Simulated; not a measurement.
B20 (FeSi-type) CoSi was calculated with PBEsol (PAW).

Total energies, extrapolated to zero smearing (they compare only within this program, potentials and cutoff):

Magnetic elements are taken in their magnetic phases.

```
system                         energy (eV/atom)
-----------------------------  ----------------
B20 (FeSi-type) CoSi, relaxed        -2857.9727
hcp Co                               -5092.9951
diamond-structure Si                  -621.4927
```

Question: Work out the enthalpy of formation per atom.

Answer: ΔH_f ≈ ΔE = -2857.9727 − [1 × (-5092.9951) + 1 × (-621.4927)]/2 = -0.729 eV/atom (0 K, no vibrations). The reference value is -0.511 ± 0.01 eV/atom (measured, 298 K, copied from a table, unchecked, not corrected to a static lattice; as tabulated in Wang et al. (2021), doi:10.1038/s41598-021-94550-5), a difference of -0.218 eV/atom.

The PAW data were made under PBE.
